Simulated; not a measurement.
Step 4 of a relaxation of a melt-quenched model of amorphous Al48O72. It is a model cell: composition and starting density were chosen by hand, and all elements were melted together.

```
Al2O3
1.0
   11.20942    -0.23027     0.20381
   -0.23027    10.81313    -0.11291
    0.20381    -0.11291    10.68721
Al O
48 72
Cartesian
  0.10777   1.18097   5.75928
  8.78320   7.74219   7.76113
  8.62317   5.04969   3.13603
  7.98841   2.13446   7.88948
  2.36314   7.86057   8.35291
  0.34749   7.19786   5.74419
  1.61164   0.36369   8.62478
  5.34788   7.57329   6.89788
  2.71357   7.69574   0.72767
  0.69739   0.38816   1.18545
  6.55510   9.54196   3.18798
  4.03873   5.09947   8.29883
 11.00677   5.67890   1.08877
  2.77926   2.17525   6.27240
  3.21813   7.96059   4.08166
  9.61938  10.17729   8.65298
  5.11631   1.38601   4.10238
  9.44312   2.96323   4.95380
  2.24705   5.35959   2.43784
  1.69489   3.57766   9.91455
  9.18548   1.15196   0.26554
  7.19551   9.47726   0.36295
  3.94164   5.23918   5.06466
  0.07027   3.03882   2.07370
  4.93355  10.15442  10.86778
  9.25870   7.78265   2.30421
  0.00539   8.33293  10.08038
  1.03697   3.87349   4.87052
  0.70399   8.40647   2.74142
  2.49246  -0.01000   3.81520
  7.93811   0.27237   5.31325
  9.42150   8.98581   5.07085
  4.27911   4.87501   0.51763
  0.91420   5.21188   7.51194
  5.55679   7.31816   9.67078
  5.57232   4.21925   2.60459
  6.15278   6.72236   4.40066
  6.42456   7.15737   1.84578
  5.42634   3.29053   6.79988
  3.32023   2.23668   1.58595
  3.39556  10.17499   6.58892
  4.88522   2.35849   9.82027
  7.75664   2.50717   2.78359
  7.35694   3.08038  10.73306
  7.87216   5.21968   6.46366
  9.61376   5.13299   9.30531
  6.55311  10.01402   7.86011
 10.88355   2.28484   8.21363
  5.48589   3.46589   0.52301
  5.95693   2.54309   3.16073
  5.89949  10.13867   1.49061
  3.28832   9.72215   4.79616
  2.21993   9.47193   7.74267
  8.85198  10.17142  10.36376
  2.76610   3.82987   5.38655
  1.06584   4.20165   3.11452
  0.37234   4.22034   0.58142
  1.85128   0.88056   5.22141
  3.34137   3.24541  10.57263
  2.85229   5.91708   0.80698
  8.28274   9.48118   7.62183
  7.37254   4.19646   2.22863
  6.73518   2.14754   9.27908
  4.32059   8.41266  10.57887
  3.94278   7.07526   8.06903
  1.76146   7.80695  10.02086
  5.52029   5.03792   4.22063
  4.64180   2.06107   5.72269
  6.92501   7.58347  10.84830
  0.93999  10.29120   2.59729
  7.15339   3.63019   7.00528
  0.92081   6.68101   2.01657
  8.21564   1.80480   4.41082
  6.94767   6.69383   5.99804
  3.69746   3.90652   2.29062
 10.92919   4.07384   8.65850
  7.83522   1.87256   1.09929
  9.89904  -0.09234   5.48110
  9.53621   2.44760   6.85375
  3.09196   0.93895   7.57734
  7.90453   8.89679   1.99870
  4.77269   4.99766   6.66944
  1.57115   1.91222   1.64866
  1.08304   2.08308   9.21914
  0.39293   5.31180   5.75914
  5.06075   9.46487   6.97461
  7.72375   9.30863   4.66625
  6.21939  10.03928   9.61447
  9.59295   3.38544   2.97306
  3.69234   1.07077   3.05209
  5.06040   5.56779   9.68899
  4.47341   7.22469   5.35594
  7.58781   6.62196   3.22661
  1.16140   6.98279   7.35304
 10.64955   8.43797   1.30560
  0.80014  10.35404  10.09351
 -0.13625   2.50666   4.49168
  9.44398   1.46927   9.15983
  1.31600   8.00532   4.52884
 10.19783   8.23620   3.71030
  2.68703   8.45715   2.35025
  4.48044   3.20415   8.28579
  8.56062   4.12505  10.14620
  8.75439   4.67658   4.98964
 10.68242   6.23804  10.20464
  5.36801   5.79666   1.65126
  2.27732   4.78295   8.59736
  6.30125   0.12110   4.27566
 10.12862   8.44202   8.90446
 11.25119   0.15605   7.79811
  9.94434   7.76637   6.27338
  7.27505   0.70179   6.99365
  9.56373   6.02552   2.00997
 10.45834   1.23490   1.45398
  8.84296   5.91839   7.86709
  2.98614   6.10608   3.84496
  6.56415   7.69991   8.24163
  5.54321   8.03485   3.21326
  4.34218   0.93378  10.90292
  0.98570   2.69279   6.68800
```

The numbers are results of PBE, scalar-relativistic without spin-orbit coupling (plane waves to 420 eV, PAW), not measurements. Sampling: the zone centre alone; Fermi-Dirac width 0.02 eV; no spin polarisation.

Question: List the forces that the calculation returns.

Answer: 
```json
[
 {"atom": "Al1", "Fx": "-0.16", "Fy": "-0.22", "Fz": "-0.14"},
 {"atom": "Al2", "Fx": "0.50", "Fy": "-0.05", "Fz": "0.01"},
 {"atom": "Al3", "Fx": "0.05", "Fy": "0.01", "Fz": "-0.07"},
 {"atom": "Al4", "Fx": "-0.15", "Fy": "0.01", "Fz": "0.09"},
 {"atom": "Al5", "Fx": "-0.07", "Fy": "-0.30", "Fz": "-0.10"},
 {"atom": "Al6", "Fx": "-0.14", "Fy": "-0.12", "Fz": "-0.02"},
 {"atom": "Al7", "Fx": "0.07", "Fy": "-0.22", "Fz": "-0.03"},
 {"atom": "Al8", "Fx": "-0.11", "Fy": "0.08", "Fz": "0.00"},
 {"atom": "Al9", "Fx": "-0.11", "Fy": "-0.17", "Fz": "0.11"},
 {"atom": "Al10", "Fx": "-0.05", "Fy": "-0.10", "Fz": "0.14"},
 {"atom": "Al11", "Fx": "-0.10", "Fy": "0.03", "Fz": "-0.29"},
 {"atom": "Al12", "Fx": "-0.05", "Fy": "-0.06", "Fz": "0.22"},
 {"atom": "Al13", "Fx": "0.06", "Fy": "-0.08", "Fz": "-0.03"},
 {"atom": "Al14", "Fx": "-0.30", "Fy": "-0.14", "Fz": "-0.09"},
 {"atom": "Al15", "Fx": "-0.22", "Fy": "-0.34", "Fz": "0.08"},
 {"atom": "Al16", "Fx": "0.00", "Fy": "0.15", "Fz": "-0.09"},
 {"atom": "Al17", "Fx": "0.02", "Fy": "-0.06", "Fz": "-0.07"},
 {"atom": "Al18", "Fx": "0.03", "Fy": "-0.07", "Fz": "0.25"},
 {"atom": "Al19", "Fx": "-0.05", "Fy": "-0.16", "Fz": "0.05"},
 {"atom": "Al20", "Fx": "0.29", "Fy": "-0.05", "Fz": "0.20"},
 {"atom": "Al21", "Fx": "-0.05", "Fy": "-0.10", "Fz": "-0.13"},
 {"atom": "Al22", "Fx": "0.23", "Fy": "0.01", "Fz": "-0.13"},
 {"atom": "Al23", "Fx": "0.16", "Fy": "0.11", "Fz": "-0.12"},
 {"atom": "Al24", "Fx": "-0.10", "Fy": "-0.05", "Fz": "0.01"},
 {"atom": "Al25", "Fx": "-0.05", "Fy": "0.06", "Fz": "-0.07"},
 {"atom": "Al26", "Fx": "0.13", "Fy": "0.20", "Fz": "-0.03"},
 {"atom": "Al27", "Fx": "0.05", "Fy": "0.07", "Fz": "-0.07"},
 {"atom": "Al28", "Fx": "-0.03", "Fy": "-0.17", "Fz": "-0.01"},
 {"atom": "Al29", "Fx": "-0.06", "Fy": "-0.01", "Fz": "0.21"},
 {"atom": "Al30", "Fx": "-0.06", "Fy": "-0.04", "Fz": "0.06"},
 {"atom": "Al31", "Fx": "-0.27", "Fy": "0.08", "Fz": "-0.07"},
 {"atom": "Al32", "Fx": "0.05", "Fy": "0.20", "Fz": "-0.08"},
 {"atom": "Al33", "Fx": "-0.20", "Fy": "0.02", "Fz": "0.33"},
 {"atom": "Al34", "Fx": "0.25", "Fy": "-0.32", "Fz": "-0.17"},
 {"atom": "Al35", "Fx": "0.04", "Fy": "-0.07", "Fz": "0.17"},
 {"atom": "Al36", "Fx": "-0.06", "Fy": "0.03", "Fz": "0.22"},
 {"atom": "Al37", "Fx": "-0.06", "Fy": "0.21", "Fz": "-0.08"},
 {"atom": "Al38", "Fx": "0.16", "Fy": "-0.28", "Fz": "0.00"},
 {"atom": "Al39", "Fx": "0.02", "Fy": "0.09", "Fz": "-0.05"},
 {"atom": "Al40", "Fx": "-0.18", "Fy": "-0.06", "Fz": "0.02"},
 {"atom": "Al41", "Fx": "0.27", "Fy": "-0.10", "Fz": "0.13"},
 {"atom": "Al42", "Fx": "0.43", "Fy": "0.09", "Fz": "-0.02"},
 {"atom": "Al43", "Fx": "0.12", "Fy": "0.00", "Fz": "0.10"},
 {"atom": "Al44", "Fx": "0.16", "Fy": "0.09", "Fz": "0.19"},
 {"atom": "Al45", "Fx": "0.08", "Fy": "-0.09", "Fz": "0.03"},
 {"atom": "Al46", "Fx": "0.15", "Fy": "-0.05", "Fz": "-0.06"},
 {"atom": "Al47", "Fx": "-0.01", "Fy": "-0.30", "Fz": "0.00"},
 {"atom": "Al48", "Fx": "0.25", "Fy": "-0.24", "Fz": "0.23"},
 {"atom": "O49", "Fx": "-0.13", "Fy": "-0.05", "Fz": "-0.22"},
 {"atom": "O50", "Fx": "0.07", "Fy": "-0.17", "Fz": "-0.16"},
 {"atom": "O51", "Fx": "-0.01", "Fy": "0.07", "Fz": "0.09"},
 {"atom": "O52", "Fx": "-0.03", "Fy": "0.19", "Fz": "0.06"},
 {"atom": "O53", "Fx": "-0.05", "Fy": "0.21", "Fz": "0.07"},
 {"atom": "O54", "Fx": "-0.03", "Fy": "0.06", "Fz": "0.13"},
 {"atom": "O55", "Fx": "0.16", "Fy": "0.11", "Fz": "-0.03"},
 {"atom": "O56", "Fx": "0.03", "Fy": "-0.01", "Fz": "-0.04"},
 {"atom": "O57", "Fx": "-0.07", "Fy": "0.10", "Fz": "-0.12"},
 {"atom": "O58", "Fx": "-0.10", "Fy": "0.07", "Fz": "-0.16"},
 {"atom": "O59", "Fx": "-0.03", "Fy": "0.06", "Fz": "0.09"},
 {"atom": "O60", "Fx": "0.34", "Fy": "0.10", "Fz": "-0.14"},
 {"atom": "O61", "Fx": "0.01", "Fy": "-0.03", "Fz": "0.16"},
 {"atom": "O62", "Fx": "-0.02", "Fy": "-0.07", "Fz": "-0.01"},
 {"atom": "O63", "Fx": "0.06", "Fy": "-0.10", "Fz": "-0.12"},
 {"atom": "O64", "Fx": "-0.03", "Fy": "0.16", "Fz": "0.05"},
 {"atom": "O65", "Fx": "0.11", "Fy": "0.04", "Fz": "-0.04"},
 {"atom": "O66", "Fx": "0.08", "Fy": "0.10", "Fz": "0.06"},
 {"atom": "O67", "Fx": "-0.08", "Fy": "-0.09", "Fz": "0.06"},
 {"atom": "O68", "Fx": "0.04", "Fy": "0.03", "Fz": "0.00"},
 {"atom": "O69", "Fx": "-0.16", "Fy": "0.06", "Fz": "0.10"},
 {"atom": "O70", "Fx": "0.06", "Fy": "0.05", "Fz": "-0.02"},
 {"atom": "O71", "Fx": "-0.01", "Fy": "0.02", "Fz": "-0.06"},
 {"atom": "O72", "Fx": "-0.02", "Fy": "0.20", "Fz": "-0.02"},
 {"atom": "O73", "Fx": "0.06", "Fy": "0.03", "Fz": "-0.14"},
 {"atom": "O74", "Fx": "-0.11", "Fy": "-0.08", "Fz": "0.13"},
 {"atom": "O75", "Fx": "0.13", "Fy": "0.11", "Fz": "-0.07"},
 {"atom": "O76", "Fx": "-0.33", "Fy": "0.20", "Fz": "-0.14"},
 {"atom": "O77", "Fx": "0.00", "Fy": "-0.04", "Fz": "-0.09"},
 {"atom": "O78", "Fx": "0.27", "Fy": "0.01", "Fz": "0.07"},
 {"atom": "O79", "Fx": "-0.19", "Fy": "0.05", "Fz": "-0.15"},
 {"atom": "O80", "Fx": "-0.04", "Fy": "-0.15", "Fz": "-0.20"},
 {"atom": "O81", "Fx": "-0.09", "Fy": "-0.11", "Fz": "-0.01"},
 {"atom": "O82", "Fx": "-0.32", "Fy": "-0.21", "Fz": "0.03"},
 {"atom": "O83", "Fx": "0.08", "Fy": "0.01", "Fz": "-0.13"},
 {"atom": "O84", "Fx": "-0.15", "Fy": "-0.01", "Fz": "-0.01"},
 {"atom": "O85", "Fx": "-0.11", "Fy": "0.19", "Fz": "-0.01"},
 {"atom": "O86", "Fx": "-0.10", "Fy": "0.07", "Fz": "0.04"},
 {"atom": "O87", "Fx": "0.05", "Fy": "-0.06", "Fz": "0.11"},
 {"atom": "O88", "Fx": "0.10", "Fy": "0.10", "Fz": "0.17"},
 {"atom": "O89", "Fx": "-0.11", "Fy": "0.05", "Fz": "-0.07"},
 {"atom": "O90", "Fx": "0.05", "Fy": "0.03", "Fz": "0.03"},
 {"atom": "O91", "Fx": "0.07", "Fy": "0.07", "Fz": "-0.12"},
 {"atom": "O92", "Fx": "0.07", "Fy": "0.04", "Fz": "0.01"},
 {"atom": "O93", "Fx": "-0.02", "Fy": "-0.07", "Fz": "0.04"},
 {"atom": "O94", "Fx": "-0.01", "Fy": "0.00", "Fz": "0.23"},
 {"atom": "O95", "Fx": "-0.02", "Fy": "0.00", "Fz": "-0.10"},
 {"atom": "O96", "Fx": "0.00", "Fy": "0.10", "Fz": "-0.11"},
 {"atom": "O97", "Fx": "0.08", "Fy": "0.15", "Fz": "-0.02"},
 {"atom": "O98", "Fx": "0.08", "Fy": "-0.05", "Fz": "0.04"},
 {"atom": "O99", "Fx": "0.10", "Fy": "0.12", "Fz": "-0.02"},
 {"atom": "O100", "Fx": "0.07", "Fy": "-0.21", "Fz": "0.04"},
 {"atom": "O101", "Fx": "0.10", "Fy": "0.16", "Fz": "0.02"},
 {"atom": "O102", "Fx": "0.08", "Fy": "-0.04", "Fz": "0.09"},
 {"atom": "O103", "Fx": "-0.09", "Fy": "0.05", "Fz": "-0.14"},
 {"atom": "O104", "Fx": "-0.03", "Fy": "0.02", "Fz": "-0.04"},
 {"atom": "O105", "Fx": "-0.02", "Fy": "0.10", "Fz": "0.09"},
 {"atom": "O106", "Fx": "0.01", "Fy": "-0.09", "Fz": "-0.17"},
 {"atom": "O107", "Fx": "-0.15", "Fy": "0.02", "Fz": "-0.08"},
 {"atom": "O108", "Fx": "-0.18", "Fy": "0.03", "Fz": "0.31"},
 {"atom": "O109", "Fx": "-0.05", "Fy": "-0.09", "Fz": "0.02"},
 {"atom": "O110", "Fx": "-0.06", "Fy": "0.10", "Fz": "-0.02"},
 {"atom": "O111", "Fx": "-0.07", "Fy": "-0.09", "Fz": "0.03"},
 {"atom": "O112", "Fx": "0.00", "Fy": "0.21", "Fz": "-0.02"},
 {"atom": "O113", "Fx": "-0.06", "Fy": "0.02", "Fz": "-0.01"},
 {"atom": "O114", "Fx": "-0.03", "Fy": "0.05", "Fz": "0.06"},
 {"atom": "O115", "Fx": "-0.22", "Fy": "0.04", "Fz": "0.06"},
 {"atom": "O116", "Fx": "-0.02", "Fy": "0.25", "Fz": "-0.05"},
 {"atom": "O117", "Fx": "-0.14", "Fy": "0.12", "Fz": "-0.04"},
 {"atom": "O118", "Fx": "0.05", "Fy": "0.08", "Fz": "-0.07"},
 {"atom": "O119", "Fx": "-0.03", "Fy": "-0.16", "Fz": "-0.12"},
 {"atom": "O120", "Fx": "0.20", "Fy": "0.28", "Fz": "-0.05"}
]
```
(forces in eV/Å)
